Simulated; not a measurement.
Ti(001) slab, cut from hcp Ti: Ti36, 4 atomic planes, area 68 Å², cell height 19.0 Å with vacuum; both faces free, started from the bulk cut, in-plane cell fixed at 1.005 times the relaxed lattice. Calculation: PBE (plane waves, PAW). Mean temperature 529 K, 5.0 ps sampled after 2.5 ps of Langevin dynamics; k-points: 2x2x1 mesh shifted by half a step in the plane; no spin polarisation or spin-orbit coupling. So thin a slab has no true bulk in its middle, and the cell admits only reconstructions that fit it.

A denser in-plane k-mesh moves the forces of one frame by 0.02 eV/Å rms. Bonds are counted up to Ti-Ti 3.54 Å; heights count from the centre of mass.

```tsv
plane (from the bottom)	atoms	start height (Å)	mean height (Å)	spread of site heights (Å)	rms motion, normal (Å)	rms motion, in plane, per direction (Å)	in-plane shift from the start (Å)	coordination
1	Ti9	-3.51	-3.40	0.01	0.16	0.14	0.01	9.0
2	Ti9	-1.17	-1.21	0.01	0.11	0.13	0.01	12.0
3	Ti9	1.17	1.21	0.01	0.12	0.13	0.02	12.0
4	Ti9	3.51	3.40	0.01	0.15	0.14	0.02	9.0
```
